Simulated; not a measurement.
# WSe2: axis ratio against pressure

WSe2 (2H layered, P6_3/mmc, 19.843 Å³/atom and stress up to 0.01 GPa in the relaxed cell, c along z) under hydrostatic pressure, with the cell free. PBE-D3(BJ) in a plane-wave DFT program (PAW, default set), 420 eV, 12×12×3 Γ-centred mesh, Fermi-Dirac smearing 0.05 eV; ions are relaxed, or left where forces stay under 0.02 eV/Å, within the symmetry of each cell.

Here P stands for pressure and y for c/a.

```
pressure (GPa)    c/a
--------------  -----
-2.0            4.042
-1.0            3.949
0.0             3.899
0.3             3.889
0.7             3.875
1.5             3.854
5.0                 ?
```

Taking a straight line for y over the 6 complete rows: Means: P -0.083333, y 3.9180. About the means, the sum of products is -0.41380 and the sum of squares of P is 7.7883; the slope is their ratio. Least squares gives y = 3.9136 - 0.05313·P. Residuals (row less fit): 0.0221, -0.0177, -0.0146, -0.0087, -0.0014, 0.0201; standard error 0.0194 (degrees of freedom: 4).

Question: Estimate the missing y (P = 5.0); what did the run itself give?

Answer: y = 3.9136 - 0.05313 × 5.0 = 3.6480. The calculation gives 3.800, 0.1520 above the prediction (62.8 % of the range of y in the table once this row is filled in). The row lies outside the fitted rows, so this is an extrapolation. From the scatter of the fitted rows alone, a prediction at this place has a standard error of 0.0410, so the miss is 3.7 times that.

A polynomial of degree 2 through the 7 other runs of the series gives 3.864 there. Spin-orbit coupling is left out, which can shift these values for the heavy elements here. Other structures, which can take over under pressure, weren't tried. Rows are the converged runs of the series near zero and its far end, less any whose ions stayed unrelaxed beside relaxed ones. Most series that stay on the fit to the last digits aren't shown in this form.
